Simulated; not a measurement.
Results of r²SCAN (plane waves, PAW) for TeO2 (within 0.1 Å of P4₁2₁2, No. 92, 12 atoms in the cell; start mp-561224).

Settings: plane-wave cutoff 560 eV, 8×8×6 k mesh (along the axes of the cell as run), Fermi–Dirac smearing 0.01 eV, scalar-relativistic PAW data made under PBE.

Cell (relaxed at this level):

```
O2Te
1.0
    4.83843     0.00000     0.00000
    0.00000     4.85158     0.00000
    0.00000     0.00000     7.70621
Te O
4 8
Direct
  0.71983   0.53026   0.37508
  0.78017   0.46974   0.87508
  0.21983   0.96974   0.62492
  0.28017   0.03026   0.12492
  0.51321   0.13817   0.94157
  0.98679   0.86183   0.44157
  0.01321   0.36183   0.05843
  0.48679   0.63817   0.55843
  0.38968   0.26135   0.30859
  0.11032   0.73865   0.80859
  0.88968   0.23865   0.69141
  0.61032   0.76135   0.19141
```

Problem. Estimate the band gap and direct gap at Γ that the calculation returns.

Solution. 
* **band gap**: 3.45 eV (on the SCF k mesh)
* **direct gap at Γ**: 3.88 eV

Spin–orbit coupling is not included.

Computed values are for the static lattice.

A start named mp-… is a Materials Project structure, which need not be a measured phase.
